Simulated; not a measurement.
# ZrSi (model structure, started from the CsCl type, Pm-3m, No. 221, 2 atoms in the cell): properties by level of theory

| level (code) | lattice parameter a (Å) | enthalpy of formation (eV/atom) |
|---|---|---|
| PBE | 3.316 | (withheld) |
| PBEsol | (withheld) | -0.427 |
| PBE-D3(BJ) | (withheld) | -0.433 |

**Question.** Some entries are withheld; supply them.

**Answer.** 
- PBE, enthalpy of formation (eV/atom): -0.352
- PBEsol, lattice parameter a (Å): 3.281
- PBE-D3(BJ), lattice parameter a (Å): 3.274

The program's density-functional and Hartree–Fock values are scalar-relativistic unless marked +SOC, with PAW data made under PBE.

The computed numbers hold no vibrational or temperature effects.

A model structure was made by putting elements into a prototype or built by hand; it is no filed structure, need not be a known phase, and can be a saddle point held by its symmetry.
